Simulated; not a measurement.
## A constructed model of the (111) surface of silicon, c(2x8) T4 adatoms (bottom of the slab: one F an atom)

Calculation: r2SCAN, at the PBE geometry (plane waves to 500 eV, PAW).

Model: 58-atom slab, 10.1 Å thick at the start with caps and adatoms (thin: gaps and levels are the slab's own), 5x3x1 mesh, Fermi-Dirac 0.025 eV, dipole correction, single point; on the structure that PBE left under its start's symmetry; no spin, no spin-orbit, no U. In PBE it is, or lies within 0.01 eV a 1x1 cell of, the lowest of the 3 structures of its composition computed so far; subsurface sites and larger cells were not tried.

```
Quantity                                                           Value
-----------------------------------------------  -----------------------
gap of the slab on its k-mesh                                    0.57 eV
highest filled level below the top vacuum level                  4.95 eV
cost                                             roughly 22 core-minutes
```
